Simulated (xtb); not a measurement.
xtb 6.7.1, GFN2-xTB: Al2(mu-Br)2(Cl)4 ([Cl][Al]([Cl])[Br].[Cl][Al]([Cl])[Br]), 8 atoms. The geometry is a generated start, not checked to be a minimum at this level.

```yaml
method: GFN2-xTB
"--acc": 1 (default)
"--etemp (K)": 300 (default)
detailed input (--input): "none: ANC optimiser, Lindh (1995) Hessian, microcycle=20, maxdispl=1.0, hlow=0.01 (default)"
basis_functions: 80
valence_electrons: 48
```

```xyz
8

Al     1.7561     0.0072    -0.0056
Al    -1.7550    -0.0076     0.0036
Br    -0.0103     1.7926     0.0065
Cl     2.5049     0.0268     1.8683
Cl     2.4719    -0.0063    -1.8933
Br     0.0173    -1.7930     0.0185
Cl    -2.4982    -0.0122     1.8780
Cl    -2.4867    -0.0076    -1.8760
```

The structure is relaxed from this start with --opt LEVEL for the levels crude, sloppy, loose, lax, normal, tight, vtight, extreme, once each. Up to the end of the extreme run atoms move by at most 0.57 Å along an axis.

Question: Choose the cheapest level whose final energy lies within 5 meV of that of extreme.

Answer: vtight: 71 cycles against 74, ending 0.0037 meV above.

| level | cycles | energy above the extreme run (meV) | gradient norm (eV/Å) |
|---|---|---|---|
| crude | 1 | 17 | 0.079 |
| sloppy | 1 | 17 | 0.079 |
| loose | 1 | 17 | 0.079 |
| lax | 1 | 17 | 0.079 |
| normal | 7 | 17 | 0.014 |
| tight | 9 | 17 | 0.012 |
| vtight | 71 | under 0.01 | 0.015 |
| extreme | 74 | — | 0.012 |
